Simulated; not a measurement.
Bader charge (e) of the atoms of the slab's upper half, from the top down, for a constructed model of the (110) surface of bcc Ta, a cell of two sites (a+b, b-a) layer of Si, one a cell, on the site that continues the host's stacking (bottom of the slab: a bare face, its two planes held).

Method: PBE (plane waves to 420 eV, PAW).

Set-up: 13 atoms, 14.1 Å thick at the start; mesh 11x8x1; 0.1 eV smearing; dipole correction on; 4 atoms held, the rest relaxed; held to the start's symmetry, so lower structures may exist; no spin, no spin-orbit, no U. It is one candidate, not shown to be the stable structure of the face.

```json
[
 {"atom": "Si13", "depth (Å)": "0.00", "Bader charge (e)": "-0.52"},
 {"atom": "Ta12", "depth (Å)": "1.68", "Bader charge (e)": "0.29"},
 {"atom": "Ta11", "depth (Å)": "1.89", "Bader charge (e)": "0.14"},
 {"atom": "Ta10", "depth (Å)": "4.09", "Bader charge (e)": "0.09"},
 {"atom": "Ta9", "depth (Å)": "4.14", "Bader charge (e)": "0.00"},
 {"atom": "Ta7", "depth (Å)": "6.47", "Bader charge (e)": "-0.01"},
 {"atom": "Ta8", "depth (Å)": "6.47", "Bader charge (e)": "-0.01"}
]
```
